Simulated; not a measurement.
BN: response to strain

Take BN in the h-BN type structure (space group P6_3/mmc, No. 194; a = 2.506 Å, c = 6.614 Å; layered, stacked along the Cartesian z axis) as the base. Axes: x lies along a and z along c of the hexagonal cell.

Strains are applied to the cell and any free atomic positions relax; under biaxial strain the out-of-plane vector relaxes too.

Method: PBE-D3(BJ), PAW, 420 eV (spin-orbit coupling left out).

Notes on the quantities. pressure: mean of the normal stresses, compression positive.

```csv
variant,band gap,pressure,gap character,smallest direct gap
base,4.24 eV,0.00 GPa,"indirect, k = (0.267, 1/3, 0) in the run's primitive reciprocal basis → M",4.64 eV
"biaxial strain +0.69 %, plane normal [001], relaxed out of plane",___,___,"indirect, k = (0.267, -0.400, 0) in the run's primitive reciprocal basis → M",4.58 eV
"biaxial strain +1.13 %, plane normal [001], relaxed out of plane",4.18 eV,-7.68 GPa,"indirect, k = (0.267, -0.400, 0) in the run's primitive reciprocal basis → M",4.55 eV
"biaxial strain +1.16 %, plane normal [001], relaxed out of plane",4.18 eV,-7.87 GPa,"indirect, k = (0.267, -0.400, 0) in the run's primitive reciprocal basis → M",4.55 eV
uniaxial strain ε_yy = −1.39 %,4.24 eV,___,"indirect, k = (0.267, 1/3, 0) in the run's primitive reciprocal basis → S",4.67 eV
tensor shear ε_yz = +1.59 %,4.22 eV,-0.04 GPa,"indirect, Γ–C (91 % along) → Y₂",4.49 eV
tensor shear ε_xy = +3.00 %,4.00 eV,0.49 GPa,"indirect, k = (1/3, 0.400, 0) in the run's primitive reciprocal basis → B",4.49 eV
```

Problem. Complete the table.

Solution. 
- biaxial strain +0.69 %, plane normal [001], relaxed out of plane, band gap: 4.20 eV
- biaxial strain +0.69 %, plane normal [001], relaxed out of plane, pressure: -4.79 GPa
- uniaxial strain ε_yy = −1.39 %, pressure: 5.19 GPa

Semilocal Kohn–Sham gaps tend to fall short of experiment. Stability against distortions was not tested. k-point labels follow each cell's own Brillouin zone.
